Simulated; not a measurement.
Where the default PAW files enter, the runs use the earlier of the program's two default sets.

## Evanescent states of GaSe (P6_3/mmc, 8 atoms a cell, 24.6 Å³ an atom) along the normal of (100)

Computed with r2SCAN (plane waves, PAW).

No gap correction and no spin-orbit coupling; mid-gap is the computed energy nearest the middle.

Energies count from the valence-band top; κ is the least over a 8×2 mesh across the current.

```json
[
 {"E (eV)": "0.04", "κ (1/Å)": "0.122", "where": "Γ"},
 {"E (eV)": "0.12", "κ (1/Å)": "0.146", "where": "Γ"},
 {"E (eV)": "0.20", "κ (1/Å)": "0.145", "where": "Γ"},
 {"E (eV)": "0.28", "κ (1/Å)": "0.144", "where": "Γ"},
 {"E (eV)": "0.36", "κ (1/Å)": "[?]", "where": "Γ"},
 {"E (eV)": "0.44", "κ (1/Å)": "[?]", "where": "Γ"},
 {"E (eV)": "0.52", "κ (1/Å)": "[?]", "where": "Γ"},
 {"E (eV)": "0.60", "κ (1/Å)": "[?]", "where": "Γ"},
 {"E (eV)": "0.68", "κ (1/Å)": "[?]", "where": "Γ"},
 {"E (eV)": "0.76", "κ (1/Å)": "[?]", "where": "Γ"},
 {"E (eV)": "0.84", "κ (1/Å)": "[?]", "where": "Γ"},
 {"E (eV)": "0.92", "κ (1/Å)": "[?]", "where": "Γ"},
 {"E (eV)": "1.00", "κ (1/Å)": "[?]", "where": "Γ"},
 {"E (eV)": "1.08", "κ (1/Å)": "0.094", "where": "Γ"},
 {"E (eV)": "1.16", "κ (1/Å)": "0.081", "where": "Γ"},
 {"E (eV)": "1.24", "κ (1/Å)": "0.065", "where": "Γ"},
 {"E (eV)": "1.32", "κ (1/Å)": "0.040", "where": "Γ"}
]
```

### Question
Fill in the missing entries.

### Answer

- 0.36, κ (1/Å): 0.143
- 0.44, κ (1/Å): 0.141
- 0.52, κ (1/Å): 0.138
- 0.60, κ (1/Å): 0.134
- 0.68, κ (1/Å): 0.130
- 0.76, κ (1/Å): 0.125
- 0.84, κ (1/Å): 0.119
- 0.92, κ (1/Å): 0.112
- 1.00, κ (1/Å): 0.104
